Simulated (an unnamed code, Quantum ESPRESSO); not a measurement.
An unnamed-code input for a self-consistent single point of CoF2 (P4_2/mnm, 6 atoms in the cell, set ferromagnetic here, though its ground state is antiferromagnetic) (DFT, PBEsol, plane waves, PAW files made with PBE):

Unnamed-code input:
```yaml
crystal:
  lattice:
    - [4.64029700, 0.00000000, 0.00000000]
    - [0.00000000, 4.64029700, 0.00000000]
    - [0.00000000, 0.00000000, 3.19693900]
  atoms:
    - { symbol: Co, position: [0.00000000, 0.00000000, 0.00000000], spin: 3.0 }
    - { symbol: Co, position: [0.50000000, 0.50000000, 0.50000000], spin: 3.0 }
    - { symbol: F, position: [0.30434000, 0.30434000, 0.00000000] }
    - { symbol: F, position: [0.69566000, 0.69566000, 0.00000000] }
    - { symbol: F, position: [0.19566000, 0.80434000, 0.50000000] }
    - { symbol: F, position: [0.80434000, 0.19566000, 0.50000000] }
basis:
  ecutwfc: 420.0
kpoints:
  mp_grid: { grid: [5, 5, 7] }
hamiltonian:
  xc: pbesol
  pseudopotentials: { paw: { folder: ./paw }, kind: paw }
magnetization:
  spin_polarized: true
scf:
  occupations: { method: fermi_dirac, width: 0.02 }
output:
  forces: true
  eigenvalues: true
  stress: true
```

Task: Translate this input to Quantum ESPRESSO.

Result: One input that does it (others would too):

```fortran
&CONTROL
   calculation = 'scf'
   prefix = 'run'
   outdir = './tmp'
   pseudo_dir = './'
   tprnfor = .true.
   tstress = .true.
/
&SYSTEM
   ibrav = 0
   nat = 6
   ntyp = 2
   ecutwfc = 55
   ecutrho = 330
   occupations = 'smearing'
   smearing = 'fermi-dirac'
   degauss = 0.00147
   nspin = 2
   starting_magnetization(1) = 0.333
   input_dft = 'pbesol'
/
&ELECTRONS
   conv_thr = 1.0e-11
   mixing_beta = 0.3
/
ATOMIC_SPECIES
Co    58.9332  Co.pbe-n-kjpaw_psl.1.0.0.UPF
F     18.9984  F.pbe-n-kjpaw_psl.1.0.0.UPF
ATOMIC_POSITIONS {crystal}
Co    0.000000000    0.000000000    0.000000000
Co    0.500000000    0.500000000    0.500000000
F     0.304340000    0.304340000    0.000000000
F     0.695660000    0.695660000    0.000000000
F     0.195660000    0.804340000    0.500000000
F     0.804340000    0.195660000    0.500000000
K_POINTS {automatic}
5 5 7  0 0 0
CELL_PARAMETERS {bohr}
   8.768890467     0.000000000     0.000000000
   0.000000000     8.768890467     0.000000000
   0.000000000     0.000000000     6.041339147
```

Basis settings and potentials, where a program has them, do not carry over. This input uses DFT, PBEsol, plane waves, PSlibrary PAW (PBE) pseudopotentials.

The starting cell comes from a database of computed structures (which also holds hypothetical and non-ambient phases and stackings), without a prior relaxation at this level. Its lattice was rescaled by a random factor within 2.5 % of one. For this run, on top of that: lattice scaled by 0.98.
